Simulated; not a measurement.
Cubic perovskite SrVO3 was calculated with PBEsol (plane waves, PAW).

Run with plane-wave cutoff 520 eV, 18×18×18 k mesh, Fermi–Dirac smearing of 0.0435 eV (width chosen automatically), no spin polarisation, scalar-relativistic PAW data made under PBE.

Computed at the level's own relaxed cell.

Hill averages of the elastic tensor: K = 200.0 GPa, G = 117.5 GPa. Volume 11.058 Å³/atom, mean atomic mass 37.312 u.

Q: Work out the density, the sound velocities of a polycrystal and the elastic Debye temperature, and Pugh's ratio at this level.

A: ρ = 1.66054 × 37.312/11.058 = 5.603 g/cm³. v_l = √[(K + 4G/3)/ρ] = 7.978 km/s and v_t = √(G/ρ) = 4.579 km/s. The mean follows from 3/v_m³ = 1/v_l³ + 2/v_t³: v_m = 5.086 km/s. Θ_D = (ħ/k_B) v_m (6π²/V)^(1/3) = 76.38 K Å s/km × 5.086 × 1.7495 Å⁻¹ = 680 K, counting all atoms of the cell. K/G = 1.70, to be set beside Pugh's rough bound of 1.75 between brittle and ductile metals.

Note: the relaxation could not lower the start's symmetry, so the cell can be a saddle point above a distorted one.
